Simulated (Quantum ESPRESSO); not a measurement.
# Quick settings and what they miss: Mg6AlBi (Amm2, 8 atoms in the cell)

Self-consistent single point.

```xyz
8
Lattice="5.2934 0.0000 0.0000 0.0000 3.1278 5.5124 0.0000 -3.1278 5.5124" Properties=species:S:1:pos:R:3 pbc="T T T"
Mg     0.0000    -1.5970     6.4140
Mg     0.0000     1.5970     6.4140
Mg     0.0000     0.0000     3.6640
Mg     2.6467    -1.5863     4.5619
Mg     2.6467     1.5863     4.5619
Mg     2.6467     0.0000     1.8517
Al     0.0000     0.0000     9.2949
Bi     2.6467     0.0000     7.3370
```

Level of theory: LDA (PW92), PseudoDojo standard norm-conserving (LDA) pseudopotentials (plane waves; Quantum ESPRESSO).

Base settings: ecutwfc = 85 Ry; occupations = smearing; smearing = marzari-vanderbilt; degauss = 0.0036749 Ry; potentials = {Mg: Mg.upf, Al: Al.upf, Bi: Bi.upf}; K_POINTS = automatic 4 4 4 0 0 0; conv_thr = 1e-10 Ry; mixing_beta = 0.4.

Tight run (finer mesh or higher cutoff; not a proven limit): ecutwfc: 85 Ry → 119 Ry; conv_thr: 1e-10 Ry → 7.3e-11 Ry; K_POINTS: automatic 4 4 4 0 0 0 → automatic 6 6 6 0 0 0. It gave Fermi level (on the code's own zero) 6.93 eV; pressure -1.97 GPa; largest force (vector length) 0.056 eV/Å.

Quick runs, as changes from the base:
- A: the base itself
- B: ecutwfc: 85 Ry → 51 Ry; smearing: marzari-vanderbilt → methfessel-paxton; degauss: 0.0036749 Ry → 0.0147 Ry; K_POINTS: automatic 4 4 4 0 0 0 → automatic 3 3 3 0 0 0
- C: ecutwfc: 85 Ry → 68 Ry; degauss: 0.0036749 Ry → 0.036749 Ry; K_POINTS: automatic 4 4 4 0 0 0 → automatic 6 6 6 1 1 1
- D: ecutwfc: 85 Ry → 24 Ry; smearing: marzari-vanderbilt → fermi-dirac; degauss: 0.0036749 Ry → 0.036749 Ry; conv_thr: 1e-10 Ry → 7.3e-06 Ry; pseudopotentials: {Mg: Mg.upf, Al: Al.upf, Bi: Bi.upf} → {Mg: Mg.pbe-n-kjpaw_psl.0.3.0.UPF, Al: Al.pbe-n-kjpaw_psl.1.0.0.UPF, Bi: Bi_pbe_v1.uspp.F.UPF}; K_POINTS: automatic 4 4 4 0 0 0 → automatic 1 1 1 0 0 0; ecutrho: default → 192 Ry; input_dft: default → pbesol [PBEsol]
- E: ecutwfc: 85 Ry → 42 Ry; degauss: 0.0036749 Ry → 0.036749 Ry
- F: ecutwfc: 85 Ry → 68 Ry; smearing: marzari-vanderbilt → methfessel-paxton; degauss: 0.0036749 Ry → 0.0147 Ry; K_POINTS: automatic 4 4 4 0 0 0 → automatic 2 2 2 0 0 0

Energies are extrapolated to zero smearing width, which holds to low order in the width alone (under cold and Methfessel-Paxton smearing the free energy itself is taken).

Dashes: energy of D, another energy zero; time of D, under 30 s.

† marks runs with another functional, U, potentials or spin treatment: their distance from the tight run is not a convergence error alone.

The count of work is k-points × plane waves × bands × iterations; it is no time. Core times come from one kind of shared machine and are given to one figure; runs under 30 s give none.

The starting cell comes from a database of computed structures (which also holds hypothetical and non-ambient phases and stackings), without a prior relaxation at this level. Its lattice was rescaled by a random factor within 2.5 % of one.

```
run  energy less tight (meV/atom)  pressure less tight (GPa)  largest miss in a force vector (eV/Å)  count of work / tight  core time / tight (rough)
---  ----------------------------  -------------------------  -------------------------------------  ---------------------  -------------------------
A                            25.6                       0.10                                  0.253                   0.24                        0.1
B                          2217.1                     -92.25                                  0.097                  0.043                       0.03
C                            65.4                      -4.89                                  0.135                   0.30                        0.2
D†                              –                       2.27                                  0.483                0.00044                          –
E                          9170.5                    -255.29                                  0.171                  0.085                       0.05
F                            79.2                      -5.09                                  0.289                  0.050                       0.03
```

Among the runs at the tight run's level, the energy misses run from 25.6 to 9170.5 meV/atom.
